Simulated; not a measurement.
Unnamed-code run on ZrGeS (P4/nmm, 6 atoms in the cell): self-consistent single point.

Computed with PBEsol+U, PAW files made with PBE (plane waves; the unnamed code).

```
CELL_PARAMETERS angstrom
      3.54845     0.00000     0.00000
      0.00000     3.54845     0.00000
      0.00000     0.00000     7.87235
ATOMIC_POSITIONS crystal
  Zr 0.00000 0.50000 0.72519
  Zr 0.50000 0.00000 0.27481
  Ge 0.50000 0.50000 0.00000
  Ge 0.00000 0.00000 0.00000
  S  0.00000 0.50000 0.37856
  S  0.50000 0.00000 0.62144
```

Reference input (self-consistent single point, DFT, PBEsol, plane waves, PAW files made with PBE): kpoints.mp_grid.grid = 7 7 3; hamiltonian.xc = pbesol; hamiltonian.pseudopotentials = {kind: paw} (an earlier, softer set of the program's PAW files); scf.occupations.method = fermi_dirac; scf.occupations.width = 0.136 eV. This run's input differs from it in these lines:

Unnamed-code input:
```diff
@@ -18,2 +18,6 @@
   pseudopotentials: { paw: { folder: ./paw }, kind: paw }
+  hubbard:
+    sites:
+      - { species: Zr, l: d, u_eff: 2.0 }
+    projectors: ortho-atomic
 scf:
```

Log, with long lists cut:

```
SCF iter   1: F=—  HF=-18538.370307 eV  |F-HF|=—  |Δ(HF+E_count)|=         —  Δρ=4.27e-2  dr2=6.28e0  ethr=3.10e-3  ⟨swp⟩=6.8  Hψ=3750  notcnv=0
all-band conjugate gradients solve this SCF's bands
preconditioner: auto → Kerker (q_TF=auto, 2.536 Å⁻¹)
SCF iter   2: F=—  HF=-18537.938223 eV  |F-HF|=—  |Δ(HF+E_count)|=   4.32e-1  Δρ=2.57e-2  dr2=3.03e0  ethr=3.10e-3  ⟨swp⟩=2.4  Hψ=1115  notcnv=0
   [... lines left out ...]
SCF iter   8: F=—  HF=-18537.442024 eV  |F-HF|=—  |Δ(HF+E_count)|=   3.90e-7  Δρ=2.83e-5  dr2=9.52e-7  ethr=2.15e-8  ⟨swp⟩=2.0  Hψ=1281  notcnv=0
SCF iter   9: F=-18537.442024 eV  HF=-18537.442024 eV  |F-HF|=3.43e-9  |Δ(HF+E_count)|=   1.05e-7  Δρ=5.48e-6  dr2=3.07e-8  ethr=1.56e-10  ⟨swp⟩=6.5  Hψ=4124  notcnv=0
the last iteration of the SCF fills more bands at one k-point than at another …
SCF 1 converged in 9 iterations: F = -18537.442024 eV  dr2 = 3.07e-8
Free energy (F): -18537.442024 eV
Internal energy: -18537.364269 eV  (E = F + TS)
E sigma→0 (E₀):  -18537.403147 eV
Entropy (-TS):   -0.077755 eV (-12.959 meV/atom)
Fermi energy:    14.814881 eV
--- Forces (eV/Å), atoms counted from 1 ---
  atom   1  Zr     0.00000000     0.00000000    -0.26180400
  atom   2  Zr     0.00000000     0.00000000     0.26180400
  atom   3  Ge     0.00000000     0.00000000     0.00000000
  atom   4  Ge     0.00000000     0.00000000    -0.00000000
  atom   5  S      0.00000000     0.00000000     0.16673469
  atom   6  S      0.00000000     0.00000000    -0.16673469
--- Stress (GPa, compression-positive) ---
        8.635542       0.000000       0.000000
        0.000000       8.635542       0.000000
        0.000000       0.000000       8.858763
  P = ⅓ Tr σ = 8.7099 GPa (87.099 kbar)
  The stress holds the Pulay correction. Without it, at fixed plane waves, as pw.x and ABINIT print it: P = 8.6796 GPa
Occupation matrices written to occupation_matrices
```

The run converged in 9 iterations. Against the reference run the pressure goes from 6.78 to 8.71 GPa and the largest force goes from 0.318 to 0.262 eV/Å.

The starting cell comes from a database of computed structures (which also holds hypothetical and non-ambient phases and stackings), without a prior relaxation at this level. Its lattice was rescaled by a random factor within 2.5 % of one. Spin polarisation is off. The U value is a test value, and with U on an open shell several self-consistent states can exist. With a pressure of about 9 GPa the cell is away from its equilibrium volume at this level. The unnamed code's pressure includes its estimate of the finite-basis (Pulay) stress.
